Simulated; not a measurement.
BP held on (001) SiC takes an in-plane strain of -3.70 % and relaxes by +1.61 % along the normal; a/√2 of the free crystal is 3.216 Å.

Calculation: PBE (plane waves to 420 eV, PAW). Spin–orbit coupling is left out. Its k-point mesh 10×10×7, Fermi–Dirac width 0.01 eV.

Find the Poisson ratio that this response implies and the critical thickness by Matthews and Blakeslee for 60° dislocations in a single layer, h = b (1 − ν/4) [ln(h/b) + 1] / [4π f (1 + ν)].

ε⊥/ε∥ = −2ν/(1 − ν) gives ν = 0.18 (an average over this finite strain). With b = a/√2 = 3.22 Å and f = 0.0370, iteration ends at h ≈ 14 Å. The formula is an equilibrium bound; grown layers often stay strained beyond it.
